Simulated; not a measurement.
Related cells compared by their band gap.

Cell A: BaTiO3 (cubic perovskite, Pm-3m), 5 atoms in the cell; spin state with PBE: run without spin, k-point mesh 8×8×8 on the run's own vectors.
BaTiO3 is modelled in the cubic space group Pm-3m (No. 221), the cubic perovskite structure, Pearson symbol cP5. Lattice parameters: a = 4.0192 Å, b = 4.0192 Å, c = 4.0192 Å, α = 90.00°, β = 90.00°, γ = 90.00°. Ba on 1b sees 12 O at 2.842 Å (cuboctahedral). Ti on 1a is surrounded by 6 O at 2.010 Å (octahedral). O on 3d has 2 Ti at 2.010 Å and 4 Ba at 2.842 Å (octahedral). (Neighbours: up to the widest gap in distance over summed covalent radii, below 1.35, at either atom; cation-cation and far metal-metal contacts left out.)

Cell B: BaTiO3 (P4mm), 5 atoms in the cell; spin state with PBE: run without spin, k-point mesh 8×8×8 on the run's own vectors.
Space group P4mm (No. 99); a = 3.985 Å, b = 3.985 Å, c = 4.205 Å, α = 90.00°, β = 90.00°, γ = 90.00°

```tsv
atom	site	symmetry	x	y	z
Ba	1b	4mm	0.5000	0.5000	0.5915
Ti	1a	4mm	0.0000	0.0000	0.1089
O	2c	2mm.	0.0000	0.5000	0.0601
O	1a	4mm	0.0000	0.0000	0.5395
```

Computed with an electronic-structure code (plane waves, PAW), its PAW set soft_1, cutoff 420 eV, 500 eV for r2SCAN. The structures are at rest with PBE; other levels are single points on them. Neutral cells; Fermi-Dirac smearing of at most 0.05 eV in the solids, energies taken to zero width. The lattices are those relaxed with PBE, so at other levels the solids can be strained, which adds to the spread. The structures are the rest points that the relaxations reached, not proven lowest. Spin-orbit coupling is left out. A dispersion term ran beside these levels; it doesn't touch the electrons. Gaps are highest filled to lowest empty Kohn-Sham level on the run's k-point mesh, states of defects and surfaces included; edges off the mesh make the true gap smaller, and under 0.08 eV counts as none.

Problem. What does r2SCAN give for the band gap of each cell (eV)?

Solution. 
```json
[
 {"cell": "A", "r2SCAN": "2.13 (indirect)"},
 {"cell": "B", "r2SCAN": "2.21 (indirect)"}
]
```

With r2SCAN the value of B exceeds that of A by 0.08 eV.

Problem. And at the other levels?

Solution. 
```csv
cell,PBE
A,1.79 (indirect)
B,1.85 (indirect)
```

With PBE the value of B exceeds that of A by 0.06 eV.

The program is an electronic-structure code.
